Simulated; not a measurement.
Consider a periodic stack without vacuum, LaB6 (0 0 1) on Si0.5Ge0.5, ordered in pairs of (001) planes (0 0 1) (film strained to the substrate, started from cuts of the bulks and a machine-learned relaxation): substrate slab Ge4Si6, film La3B14, surface cells [[-1, -1], [1, 0]] and [[0, 1], [-1, 0]], film strained by -4.7 and -4.6 %, outermost planes Si/Si and B/B as cut, which need not be the usual terminations and can put a slab off its formula. Its start:

```yaml
crystal:
  lattice:
    - [3.95784, 0.00000, -0.03804]
    - [0.00000, 3.96328, -0.06904]
    - [-1.57490, -1.45444, 26.11541]
  atoms:
    - { symbol: Ge, position: [0.06483, 0.98658, 0.13541] }
    - { symbol: Ge, position: [0.58936, 0.03480, 0.19267] }
    - { symbol: Ge, position: [0.17798, 0.12143, 0.35193] }
    - { symbol: Ge, position: [0.71050, 0.18188, 0.40969] }
    - { symbol: Si, position: [0.53898, 0.42257, 0.03245] }
    - { symbol: Si, position: [0.06025, 0.45873, 0.08096] }
    - { symbol: Si, position: [0.61115, 0.56204, 0.24700] }
    - { symbol: Si, position: [0.13572, 0.59362, 0.29758] }
    - { symbol: Si, position: [0.76844, 0.71052, 0.46385] }
    - { symbol: Si, position: [0.29326, 0.76211, 0.51210] }
    - { symbol: La, position: [0.88854, 0.50075, 0.60547] }
    - { symbol: B, position: [0.37551, 0.97992, 0.57689] }
    - { symbol: B, position: [0.41408, 0.03277, 0.63915] }
    - { symbol: La, position: [0.97891, 0.60141, 0.77189] }
    - { symbol: B, position: [0.43939, 0.76014, 0.68991] }
    - { symbol: B, position: [0.43904, 0.35727, 0.68939] }
    - { symbol: B, position: [0.73766, 0.05790, 0.68945] }
    - { symbol: B, position: [0.14084, 0.05838, 0.68987] }
    - { symbol: B, position: [0.46368, 0.08450, 0.73977] }
    - { symbol: B, position: [0.49373, 0.11851, 0.80411] }
    - { symbol: La, position: [0.04728, 0.69603, 0.93837] }
    - { symbol: B, position: [0.51600, 0.84565, 0.85446] }
    - { symbol: B, position: [0.51590, 0.44268, 0.85400] }
    - { symbol: B, position: [0.81448, 0.14477, 0.85435] }
    - { symbol: B, position: [0.21749, 0.14453, 0.85408] }
    - { symbol: B, position: [0.53828, 0.16975, 0.90472] }
    - { symbol: B, position: [0.56090, 0.21574, 0.96703] }
```

The start was prepared with a machine-learned potential, and the result is one local minimum, with the in-plane cell held and forces under 0.04 eV/Å; the film can end far from its bulk form.

Method: PBE (plane waves to 420 eV, PAW). No spin–orbit coupling; the runs are not spin-polarised; PBE gaps are too small against experiment. Its k-point mesh 8×8×1, Fermi–Dirac width 0.05 eV.

Question: Predict the relaxed interface.

Answer: 
| Property | Value |
|---|---|
| interface area | 15.7 Å² |
| period | 26.19 Å |
| gaps between the outermost planes at the two interfaces | 1.84 and 1.84 Å |
| La–Si contacts across the interfaces within 1.22 times the sum of covalent radii | 8, mean 3.81 Å |
| B–Si contacts across the interfaces within 1.22 times the sum of covalent radii | 2, mean 1.84 Å |
